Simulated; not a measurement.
Start of a relaxation of Co-slab on ZrB2(0001), Zr-ended-slab (a run towards one local minimum of the spacing) (layers strained to one cell; started ferromagnetic):

```xyz
56
Lattice="6.2721 0.0000 0.0000 -3.1360 5.4318 0.0000 0.0000 0.0000 33.6450" Properties=species:S:1:pos:R:3 pbc="T T T"
Zr     0.0000     0.0000     9.0000
Zr    -1.5680     2.7159     9.0000
Zr     3.1360     0.0000     9.0000
Zr     1.5680     2.7159     9.0000
Zr     0.0000     0.0000    12.5200
Zr    -1.5680     2.7159    12.5200
Zr     3.1360     0.0000    12.5200
Zr     1.5680     2.7159    12.5200
Zr     0.0000     0.0000    16.0400
Zr    -1.5680     2.7159    16.0400
Zr     3.1360     0.0000    16.0400
Zr     1.5680     2.7159    16.0400
B      0.0000     1.8106    10.7600
B     -1.5680     4.5265    10.7600
B      3.1360     1.8106    10.7600
B      1.5680     4.5265    10.7600
B      1.5680     0.9053    10.7600
B      0.0000     3.6212    10.7600
B      4.7040     0.9053    10.7600
B      3.1360     3.6212    10.7600
B      0.0000     1.8106    14.2800
B     -1.5680     4.5265    14.2800
B      3.1360     1.8106    14.2800
B      1.5680     4.5265    14.2800
B      1.5680     0.9053    14.2800
B      0.0000     3.6212    14.2800
B      4.7040     0.9053    14.2800
B      3.1360     3.6212    14.2800
Co     0.4480     1.2933    18.6598
Co     0.0000     3.6212    18.6598
Co     2.6880     0.5173    18.6598
Co     2.2400     2.8452    18.6598
Co     1.7920     5.1731    18.6598
Co     4.4801     2.0692    18.6598
Co    -2.2400     4.3971    18.6598
Co     1.3440     0.2587    20.6548
Co     0.8960     2.5866    20.6548
Co     0.4480     4.9145    20.6548
Co     3.1360     1.8106    20.6548
Co     2.6880     4.1385    20.6548
Co     5.3761     1.0346    20.6548
Co    -1.3440     3.3625    20.6548
Co     0.4480     1.2933    22.6498
Co     0.0000     3.6212    22.6498
Co     2.6880     0.5173    22.6498
Co     2.2400     2.8452    22.6498
Co     1.7920     5.1731    22.6498
Co     4.4801     2.0692    22.6498
Co    -2.2400     4.3971    22.6498
Co     1.3440     0.2587    24.6448
Co     0.8960     2.5866    24.6448
Co     0.4480     4.9145    24.6448
Co     3.1360     1.8106    24.6448
Co     2.6880     4.1385    24.6448
Co     5.3761     1.0346    24.6448
Co    -1.3440     3.3625    24.6448
```
Starting moments (μB, in the order of the record's atoms Zr Zr Zr Zr Zr Zr Zr Zr Zr Zr Zr Zr B B B B B B B B B B B B B B B B Co Co Co Co Co Co Co Co Co Co Co Co Co Co Co Co Co Co Co Co Co Co Co Co Co Co Co Co): 0.0 0.0 0.0 0.0 0.0 0.0 0.0 0.0 0.0 0.0 0.0 0.0 0.0 0.0 0.0 0.0 0.0 0.0 0.0 0.0 0.0 0.0 0.0 0.0 0.0 0.0 0.0 0.0 1.7 1.7 1.7 1.7 1.7 1.7 1.7 1.7 1.7 1.7 1.7 1.7 1.7 1.7 1.7 1.7 1.7 1.7 1.7 1.7 1.7 1.7 1.7 1.7 1.7 1.7 1.7 1.7.

The numbers are results of PBE+D3(BJ) (plane waves to 420 eV, PAW), not measurements. No spin–orbit coupling. Its k-point mesh 6×6×1, Fermi–Dirac width 0.05 eV. A dipole correction is on.

Held fixed: the whole cell; x and y of atoms 43, 44, 45, 46, 47, 48, 49, 50, 51, 52, 53, 54, 55, 56 are held; free forces relaxed under 0.02 eV/Å.

Task: What does it relax into, and how much energy is released?

Result: The energy falls by 1.107 eV, and the end has space group P3, which the start had and the run cannot lower; the largest move of an atom within the cell is 0.257 Å (Co35).

```xyz
56
Lattice="6.2721 0.0000 0.0000 -3.1360 5.4318 0.0000 0.0000 0.0000 33.6450" Properties=species:S:1:pos:R:3 pbc="T T T"
Zr     0.0000     0.0000     9.1656
Zr    -1.5678     2.7160     9.1644
Zr     3.1361    -0.0003     9.1644
Zr     1.5678     2.7160     9.1644
Zr     0.0000     0.0000    12.6254
Zr    -1.5681     2.7141    12.6249
Zr     3.1346     0.0009    12.6249
Zr     1.5695     2.7167    12.6249
Zr     0.0000     0.0000    16.0928
Zr    -1.5540     2.7265    16.1262
Zr     3.1382    -0.0174    16.1262
Zr     1.5519     2.7227    16.1262
B      0.0001     1.8105    10.8600
B     -1.5681     4.5264    10.8600
B      3.1360     1.8106    10.8599
B      1.5680     4.5266    10.8600
B      1.5680     0.9054    10.8594
B      0.0000     3.6212    10.8616
B      4.7040     0.9052    10.8594
B      3.1362     3.6212    10.8594
B      0.0012     1.8141    14.3918
B     -1.5656     4.5237    14.3918
B      3.1360     1.8106    14.4010
B      1.5644     4.5258    14.3918
B      1.5708     0.9065    14.3948
B      0.0000     3.6212    14.3914
B      4.7016     0.9071    14.3948
B      3.1357     3.6182    14.3948
Co     0.4355     1.3213    18.4044
Co     0.0000     3.6212    18.4218
Co     2.6378     0.5642    18.5617
Co     2.3057     2.8653    18.5617
Co     1.7740     5.1483    18.4044
Co     4.4645     2.0023    18.5617
Co    -2.2095     4.3940    18.4044
Co     1.3304     0.2497    20.5095
Co     0.8916     2.5829    20.4866
Co     0.4534     4.9125    20.4866
Co     3.1360     1.8106    20.5743
Co     2.6871     4.1548    20.5095
Co     5.3906     1.0273    20.5095
Co    -1.3450     3.3682    20.4866
Co     0.4480     1.2933    22.5886
Co     0.0000     3.6212    22.5635
Co     2.6880     0.5173    22.5887
Co     2.2400     2.8452    22.5887
Co     1.7920     5.1731    22.5886
Co     4.4801     2.0692    22.5887
Co    -2.2400     4.3971    22.5886
Co     1.3440     0.2587    24.6005
Co     0.8960     2.5866    24.5920
Co     0.4480     4.9145    24.5920
Co     3.1360     1.8106    24.6060
Co     2.6880     4.1385    24.6005
Co     5.3761     1.0346    24.6005
Co    -1.3440     3.3625    24.5920
```
Starting moments (μB, in the order of the record's atoms Zr Zr Zr Zr Zr Zr Zr Zr Zr Zr Zr Zr B B B B B B B B B B B B B B B B Co Co Co Co Co Co Co Co Co Co Co Co Co Co Co Co Co Co Co Co Co Co Co Co Co Co Co Co): 0.0 0.0 0.0 0.0 0.0 0.0 0.0 0.0 0.0 0.0 0.0 0.0 0.0 0.0 0.0 0.0 0.0 0.0 0.0 0.0 0.0 0.0 0.0 0.0 0.0 0.0 0.0 0.0 1.7 1.7 1.7 1.7 1.7 1.7 1.7 1.7 1.7 1.7 1.7 1.7 1.7 1.7 1.7 1.7 1.7 1.7 1.7 1.7 1.7 1.7 1.7 1.7 1.7 1.7 1.7 1.7.
